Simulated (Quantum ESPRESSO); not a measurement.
Input and output of a self-consistent single point for Ga₃Sn (Pm-3m, 4 atoms in the cell) (Quantum ESPRESSO).

Level of theory: PBEsol, GBRV 1.5 ultrasoft (PBESOL) pseudopotentials (plane waves; Quantum ESPRESSO).

The change in words: lattice scaled by 0.985. Reference geometry:
```
CELL_PARAMETERS angstrom
      4.37524     0.00000     0.00000
      0.00000     4.37524     0.00000
      0.00000     0.00000     4.37524
ATOMIC_POSITIONS crystal
  Ga 0.00000 0.50000 0.50000
  Ga 0.50000 0.00000 0.50000
  Ga 0.50000 0.50000 0.00000
  Sn 0.00000 0.00000 0.00000
```

Reference input (self-consistent single point, DFT, PBEsol, plane waves, GBRV 1.5 ultrasoft (PBESOL) pseudopotentials): ecutwfc = 50 Ry; ecutrho = 250 Ry; occupations = smearing; smearing = fermi-dirac; degauss = 0.0073499 Ry; potentials = {Ga: ga_pbesol_v1.4.uspp.F.UPF, Sn: sn_pbesol_v1.4.uspp.F.UPF}; K_POINTS = automatic 6 6 6 0 0 0; conv_thr = 1e-10 Ry. This run's input differs from it in these lines:

```diff
@@ -10,3 +10,3 @@
  ibrav = 1
- celldm(1) = 8.2680053295
+ celldm(1) = 8.1439844937
  nat = 4
@@ -26,5 +26,5 @@
 ATOMIC_POSITIONS {bohr}
-Ga    0.0000000000    4.1340026647    4.1340026647
-Ga    4.1340026647    0.0000000000    4.1340026647
-Ga    4.1340026647    4.1340026647    0.0000000000
+Ga    0.0000000000    4.0719922468    4.0719922468
+Ga    4.0719922468    0.0000000000    4.0719922468
+Ga    4.0719922468    4.0719922468    0.0000000000
 Sn    0.0000000000    0.0000000000    0.0000000000
```

The program printed (abridged):

```
     Self-consistent Calculation

     iteration #  1     ecut=    50.00 Ry     beta= 0.70

     total energy              =   -1373.38688168 Ry
     estimated scf accuracy    <      44.73940351 Ry

     iteration #  2     ecut=    50.00 Ry     beta= 0.70

     total energy              =   -1401.97140173 Ry
     estimated scf accuracy    <      38.18943179 Ry

     iteration #  3     ecut=    50.00 Ry     beta= 0.70

     total energy              =   -1404.11791673 Ry
     estimated scf accuracy    <       4.47125575 Ry

   [... 8 blocks of this kind left out ...]

     iteration # 12     ecut=    50.00 Ry     beta= 0.70

     total energy              =   -1403.88218933 Ry
     estimated scf accuracy    <          2.7E-10 Ry

     iteration # 13     ecut=    50.00 Ry     beta= 0.70
     End of self-consistent calculation

     the Fermi energy is    11.5994 ev

!    total energy              =   -1403.88218933 Ry
     estimated scf accuracy    <          1.3E-11 Ry
     smearing contrib. (-TS)   =      -0.00555028 Ry
     internal energy E=F+TS    =   -1403.87663905 Ry

     convergence has been achieved in  13 iterations

     Forces acting on atoms (cartesian axes, Ry/au):

     atom    1 type  1   force =     0.00000000    0.00000000    0.00000000
   [... zero for the other atoms too ...]

     Total force =     0.000000     Total SCF correction =     0.000000

          total   stress  (Ry/bohr**3)                   (kbar)     P=       -5.36
  -0.00003643   0.00000000   0.00000000           -5.36        0.00        0.00
   0.00000000  -0.00003643   0.00000000            0.00       -5.36        0.00
   0.00000000   0.00000000  -0.00003643            0.00        0.00       -5.36

   JOB DONE.
```

The run converged in 13 iterations. Against the reference run the free energy drops by 4.0 meV/atom and the pressure goes from -2.78 to -0.54 GPa. The two don't agree closely: pressures this negative would imply a clearly larger energy drop. The stress thus carries an error from the finite basis and grids, and the sign of the small remaining pressure isn't settled at these cutoffs.

The starting cell comes from a database of computed structures (which also holds hypothetical and non-ambient phases and stackings), without a prior relaxation at this level. For this run, on top of that: lattice scaled by 0.985.

Cost on one core of a shared machine: roughly 2 min.
